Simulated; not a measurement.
## KMgF3: shear stress against shear

KMgF3 (cubic perovskite, Pm-3m, 13.327 Å³/atom and stress up to 0.01 GPa in the relaxed cell, cube axes along x, y and z) under an engineering shear γ in the xy plane. PBE in a plane-wave DFT program (PAW, default set), 420 eV, 8×8×8 Γ-centred mesh, Fermi-Dirac smearing 0.05 eV; ions are relaxed, or left where forces stay under 0.02 eV/Å, within the symmetry of each cell. Stress is positive for a compressed cell.

Here s stands for strain and y for shear stress.

| strain (%) | shear stress (GPa) |
|---|---|
| 0.00 | 0.00 |
| 0.66 | -0.29 |
| 1.34 | -0.59 |
| 2.00 | -0.88 |
| 4.00 | ? |

Taking a straight line for y over the 4 complete rows: Means: s 1.0000, y -0.440. About the means, the sum of products is -0.98200 and the sum of squares of s is 2.2312; the slope is their ratio. Least squares gives y = 0.000 - 0.4401·s. Residuals (row less fit): 0.000, 0.000, 0.000, 0.000; standard error 0.000 (degrees of freedom: 2). The slope gives the elastic constant C44 = 44.01 ± 0.03 GPa (± standard error of the fit, which holds the terms cut off).

### Question
Predict the withheld y at s = 4.00 from the fit, and compare with the calculation.

### Answer
y = 0.000 - 0.4401 × 4.00 = -1.760 GPa. The calculation gives -1.76 GPa, which the fit meets to the printed digits. The row lies outside the fitted rows, so this is an extrapolation. The scatter of the fitted rows lies at the last printed digit.

The primitive cell can neither tilt nor turn polar against its symmetry, as such crystals can under strain. Rows are the converged runs of the series near zero and its far end, less any whose ions stayed unrelaxed beside relaxed ones; series whose fitted rows scatter by over a few per cent of the range, as at a crossing or softening among them, aren't shown in this form. Most that stay on the fit to the last digits aren't either.
